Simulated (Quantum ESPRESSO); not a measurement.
Sensitivity of a calculation on RuSe₂ (Pa-3, 12 atoms in the cell) to its settings

Space group Pa-3 (No. 205); a = 5.934 Å, b = 5.934 Å, c = 5.934 Å, α = 90.00°, β = 90.00°, γ = 90.00°

```json
[
 {"atom": "Ru", "site": "4a", "symmetry": ".-3.", "x": "0.0000", "y": "0.0000", "z": "0.0000"},
 {"atom": "Se", "site": "8c", "symmetry": ".3.", "x": "0.3806", "y": "0.3806", "z": "0.3806"}
]
```

Base run A: LDA (PZ), GBRV 1.5 ultrasoft (LDA) pseudopotentials (Quantum ESPRESSO), self-consistent single point.

Its settings: ecutwfc = 40 Ry; ecutrho = 320 Ry; occupations = smearing; smearing = marzari-vanderbilt; degauss = 0.0147 Ry; potentials = {Ru: ru_lda_v1.2.uspp.F.UPF, Se: se_lda_v1.uspp.F.UPF}; K_POINTS = automatic 3 3 3 0 0 0; conv_thr = 1e-10 Ry; mixing_beta = 0.5.

The starting cell comes from a database of published, mostly measured structures (it also holds non-ambient and calculated ones), without a prior relaxation at this level. Spin polarisation is off. In the base run, with a pressure of about -4 GPa the cell is away from its equilibrium volume at this level. Without a gap this mesh is coarse (it stands for a supercell whose shortest vector is 18 Å).

ΔF is the free energy per atom less that of run A. A dash stands where there is no value to compare (another energy zero or no entropy term, no result, no spin, no clean gap, or a mesh too coarse for one). Total energies depend on the potentials, the functional and any Hubbard or dispersion term, so they are compared only between runs that share all of them.

Runs B, C sample the zone with one or two k-points, far too few for so small a cell.

| run | change | ΔF (meV/atom) | pressure (GPa) | largest force (eV/Å) | k-points | valence electrons |
|---|---|---|---|---|---|---|
| A | base | 0.00 | -4.31 | 0.330 | 4 | 112 |
| B | K_POINTS: automatic 3 3 3 0 0 0 → automatic 1 1 1 0 0 0 | -268.5 | -10.15 | 3.529 | 1 | 112 |
| C | degauss: 0.0147 Ry → 0.02205 Ry; K_POINTS: automatic 3 3 3 0 0 0 → automatic 1 1 1 0 0 0 | -266.7 | -10.40 | 3.274 | 1 | 112 |
| D | smearing: marzari-vanderbilt → gaussian; degauss: 0.0147 Ry → 0.0073499 Ry | -6.3 | -4.27 | 0.312 | 4 | 112 |
| E | lattice scaled by 1.015 | 36.5 | -10.27 | 0.283 | 4 | 112 |
| F | conv_thr: 1e-10 Ry → 7.3e-05 Ry | 0.10 | -4.26 | 0.337 | 4 | 112 |
| G | degauss: 0.0147 Ry → 0.011025 Ry | -3.0 | -4.31 | 0.334 | 4 | 112 |
| H | ecutwfc: 40 Ry → 60 Ry; ecutrho: 320 Ry → 480 Ry; pseudopotentials: {Ru: ru_lda_v1.2.uspp.F.UPF, Se: se_lda_v1.uspp.F.UPF} → {Ru: Ru_ONCV_PBE-1.0.oncvpsp.upf, Se: Se_pbe_v1.uspp.F.UPF}; input_dft: default → pbesol; vdw_corr: default → grimme-d3; dftd3_version: default → 3; and 1 further keys [PBEsol-D3(0)] | – | -3.78 | 0.316 | 4 | 112 |
| I | ecutrho: 320 Ry → 80 Ry | -7.2 | -3.82 | 0.317 | 4 | 112 |
| J | mixing_beta: 0.5 → 0.2; mixing_mode: default → TF | 0.00 | -4.31 | 0.330 | 4 | 112 |
| K | mixing_beta: 0.5 → 0.05 | 0.00 | -4.31 | 0.330 | 4 | 112 |
| L | ecutwfc: 40 Ry → 90 Ry; ecutrho: 320 Ry → default; pseudopotentials: {Ru: ru_lda_v1.2.uspp.F.UPF, Se: se_lda_v1.uspp.F.UPF} → {Ru: Ru.upf, Se: Se.upf} [LDA (PW92)] | – | -4.15 | 0.322 | 4 | 192 |
| M | ecutwfc: 40 Ry → 60 Ry; ecutrho: 320 Ry → 480 Ry; pseudopotentials: {Ru: ru_lda_v1.2.uspp.F.UPF, Se: se_lda_v1.uspp.F.UPF} → {Ru: Ru_ONCV_PBE-1.0.oncvpsp.upf, Se: Se_pbe_v1.uspp.F.UPF}; input_dft: default → vdw-df-ob86 [optB86b-vdW] | – | 2.64 | 0.322 | 4 | 112 |

Run I against A: The free energy goes down by 7.2 meV/atom, the pressure goes from -4.31 to -3.82 GPa and the largest force goes from 0.330 to 0.317 eV/Å.

Run D against A: The free energy drops by 6.3 meV/atom, the pressure moves little (-4.31 to -4.27 GPa) and the largest force goes from 0.330 to 0.312 eV/Å.
